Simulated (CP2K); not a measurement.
**CP2K run on HfIN (R-3m, 6 atoms in the cell): self-consistent single point**

Method: CP2K 2026.2 with PBEsol, GPW, DZVP-MOLOPT-SR-GTH basis, GTH-PBE potentials (GTH_POTENTIALS).

Input:

```
&GLOBAL
  PROJECT bulk
  RUN_TYPE ENERGY_FORCE
  PRINT_LEVEL MEDIUM
&END GLOBAL
&FORCE_EVAL
  METHOD Quickstep
  STRESS_TENSOR ANALYTICAL
  &DFT
    BASIS_SET_FILE_NAME BASIS_MOLOPT
    POTENTIAL_FILE_NAME GTH_POTENTIALS
    &QS
      METHOD GPW
      EPS_DEFAULT 1E-10
    &END QS
    &MGRID
      CUTOFF 500
      REL_CUTOFF 50
      NGRIDS 5
    &END MGRID
    &SCF
      SCF_GUESS ATOMIC
      EPS_SCF 1E-7
      MAX_SCF 100
      ADDED_MOS 9
      &DIAGONALIZATION
        ALGORITHM STANDARD
      &END DIAGONALIZATION
      &MIXING
        METHOD BROYDEN_MIXING
        ALPHA 0.4
        NBUFFER 12
        BETA 1
      &END MIXING
      &SMEAR ON
        METHOD FERMI_DIRAC
        ELECTRONIC_TEMPERATURE [K] 232.09
      &END SMEAR
    &END SCF
    &KPOINTS
      SCHEME MONKHORST-PACK 5 5 5
    &END KPOINTS
    &XC
      &XC_FUNCTIONAL
        &PBE
          PARAMETRIZATION PBESOL
        &END PBE
      &END XC_FUNCTIONAL
    &END XC
    &PRINT
      &MO
        EIGENVALUES T
        OCCUPATION_NUMBERS T
        NDIGITS 8
        FILENAME mo
        &EACH
          QS_SCF 0
        &END EACH
        ADD_LAST NUMERIC
      &END MO
      &MULLIKEN ON
      &END MULLIKEN
    &END PRINT
  &END DFT
  &SUBSYS
    &CELL
      A 10.98748300 0.00000000 0.00000000
      B 10.36693700 3.64024700 0.00000000
      C 10.36693700 1.76723200 3.18249800
      PERIODIC XYZ
    &END CELL
    &COORD
      Hf      25.19976321     4.29575539     2.52820824
      Hf       6.52159379     1.11172361     0.65428976
      I       12.46798420     2.12539340     1.25087129
      I       19.25337280     3.28208560     1.93162671
      N        4.43918186     0.75673883     0.44536832
      N       27.28217514     4.65074017     2.73712968
    &END COORD
    &KIND Hf
      BASIS_SET DZVP-MOLOPT-SR-GTH-q12
      POTENTIAL GTH-PBE-q12
    &END KIND
    &KIND I
      BASIS_SET DZVP-MOLOPT-SR-GTH-q7
      POTENTIAL GTH-PBE-q7
    &END KIND
    &KIND N
      BASIS_SET DZVP-MOLOPT-SR-GTH-q5
      POTENTIAL GTH-PBE-q5
    &END KIND
  &END SUBSYS
  &PRINT
    &FORCES ON
    &END FORCES
    &STRESS_TENSOR ON
    &END STRESS_TENSOR
  &END PRINT
&END FORCE_EVAL
```

The program printed (abridged):

```
 GLOBAL| Method name                                                        CP2K
 GLOBAL| Project name                                                       bulk
 GLOBAL| Run type                                                   ENERGY_FORCE

 CELL| Volume [angstrom^3]:                                           127.290856
 CELL| Vector a [angstrom]:      10.987     0.000     0.000   |a| =    10.987483
 CELL| Vector b [angstrom]:      10.367     3.640     0.000   |b| =    10.987483
 CELL| Vector c [angstrom]:      10.367     1.767     3.182   |c| =    10.987483
 CELL| Angle (b,c), alpha [degree]:                                    19.348220
 CELL| Angle (a,c), beta  [degree]:                                    19.348221
 CELL| Angle (a,b), gamma [degree]:                                    19.348218
 CELL| Numerically orthorhombic:                                              NO
 CELL| Periodicity                                                           XYZ

 DFT| Spin restricted Kohn-Sham (RKS) calculation                            RKS
 DFT| Multiplicity                                                             1
 DFT| Number of spin states                                                    1
 DFT| Charge                                                                   0
 DFT| XC density smoothing                                                  NONE
 DFT| XC derivatives                                                          PW

 QS| Method:                                                                 GPW
 QS| Density plane wave grid type                        NON-SPHERICAL FULLSPACE
 QS| Number of grid levels:                                                    5
 QS| Density cutoff [a.u.]:                                                250.0
 QS| Multi grid cutoff [a.u.]: 1) grid level                               250.0
   [... lines left out ...]
 BRILLOUIN| Wavefunction type                                            COMPLEX
 BRILLOUIN| List of Kpoints [2 Pi/Bohr]                                       63
 BRILLOUIN| Number           Weight            X              Y              Z
 BRILLOUIN|     1           0.01600       -0.40000       -0.40000       -0.40000
 BRILLOUIN|     2           0.01600       -0.40000       -0.40000       -0.20000
 BRILLOUIN|     3           0.01600       -0.40000       -0.40000        0.00000
   [... 60 lines left out ...]
 *******************************************************************************

 Extrapolation method: initial_guess

 Re-scaling the density matrix to get the right number of electrons
                  # Electrons              Trace(P)               Scaling factor
                           48                48.000                        1.000

 Number of electrons:                                                         48
 Number of occupied orbitals:                                                 24
 Number of molecular orbitals:                                                33

 Number of orbital functions:                                                104
 Number of independent orbital functions:                                    104
 SCF WAVEFUNCTION OPTIMIZATION

  Step     Update method      Time    Convergence         Total energy    Change
     1 NoMix/Diag. 0.40E+00      -     1.76599119      -141.8319076846 -1.42E+02
     2 Broy./Diag. 0.40E+00      -     0.40507883      -139.8295888641  2.00E+00
     3 Broy./Diag. 0.40E+00      -     0.07852266      -141.8899950204 -2.06E+00
     4 Broy./Diag. 0.40E+00      -     0.03028642      -141.5755329623  3.14E-01
     5 Broy./Diag. 0.40E+00      -     0.01310065      -141.3094165433  2.66E-01
     6 Broy./Diag. 0.40E+00      -     0.00700953      -141.3751997731 -6.58E-02
     7 Broy./Diag. 0.40E+00      -     0.00163036      -141.3759480435 -7.48E-04
   [... 6 lines left out ...]
    14 Broy./Diag. 0.40E+00      -     0.00000062      -141.3902146048  1.23E-05
    15 Broy./Diag. 0.40E+00      -     0.00000050      -141.3902061229  8.48E-06
    16 Broy./Diag. 0.40E+00      -     0.00000011      -141.3902068363 -7.13E-07
    17 Broy./Diag. 0.40E+00      -     0.00000011      -141.3902077624 -9.26E-07
    18 Broy./Diag. 0.40E+00      -     0.00000001      -141.3902079409 -1.79E-07
  *** SCF run converged in    18 steps ***

  Electronic density on regular grids:        -47.9999999983        0.0000000017
  Core density on regular grids:               47.9999999935       -0.0000000065
  Total charge density on r-space grids:       -0.0000000048
  Total charge density g-space grids:          -0.0000000048

  Overlap energy of the core charge distribution:               0.00000001091603
  Self energy of the core charge distribution:               -244.14514772362821
  Core Hamiltonian energy:                                     55.17981757474157
  Hartree energy:                                              69.18386075615607
  Exchange-correlation energy:                                -21.60873855909238
  Electronic entropic energy:                                  -0.00000000000000
  Fermi energy:                                                 0.26431886325194

  Total energy:                                              -141.39020794090692
  Total energy (extrapolated to T->0):                       -141.39020794090692

                     Mulliken Population Analysis

 #  Atom  Element  Kind  Atomic population                           Net charge
       1     Hf       1         11.204406                              0.795594
       2     Hf       1         11.204406                              0.795594
       3     I        2          7.070791                             -0.070791
       4     I        2          7.070790                             -0.070790
       5     N        3          5.724803                             -0.724803
       6     N        3          5.724803                             -0.724803
 # Total charge                             48.000000                  0.000000

 ENERGY| Total FORCE_EVAL ( QS ) energy [hartree]           -141.390207876216181

 FORCES| Atomic forces [hartree/bohr]
 FORCES|   Atom     x               y               z               |f|
 FORCES|      1  3.18880973E-03  5.43593158E-04  3.19915683E-04   3.25059180E-03
 FORCES|      2 -3.18881154E-03 -5.43594373E-04 -3.19917368E-04   3.25059395E-03
 FORCES|      3  2.29011512E-03  3.90389205E-04  2.29774258E-04   2.33448649E-03
 FORCES|      4 -2.29011655E-03 -3.90390690E-04 -2.29773814E-04   2.33448811E-03
 FORCES|      5  6.55784421E-04  1.11605858E-04  6.59778498E-05   6.68477487E-04
 FORCES|      6 -6.55781154E-04 -1.11603158E-04 -6.59766080E-05   6.68473709E-04
 FORCES| Sum     1.62589386E-11  6.24797089E-13  1.37745197E-12
 FORCES| Total atomic force                                       1.63291405E-11

 STRESS| Analytical stress tensor [bar]
 STRESS|                        x                   y                   z
 STRESS|      x       -2.09584945866E+04   6.08014351018E+02   3.57444313277E+02
 STRESS|      y        6.08014351018E+02  -2.44204480791E+04   6.11736116905E+01
 STRESS|      z        3.57444313277E+02   6.11736116905E+01  -2.44883686139E+04
 STRESS| 1/3 Trace                                            -2.32891037599E+04
```

The run converged in 18 iterations.

The starting cell comes from a database of computed structures (which also holds hypothetical and non-ambient phases and stackings), without a prior relaxation at this level. Values carry the incompleteness of an atom-centred basis. The potentials were made for another functional than the one used.

Cost on one core of a shared machine: roughly 5 min.
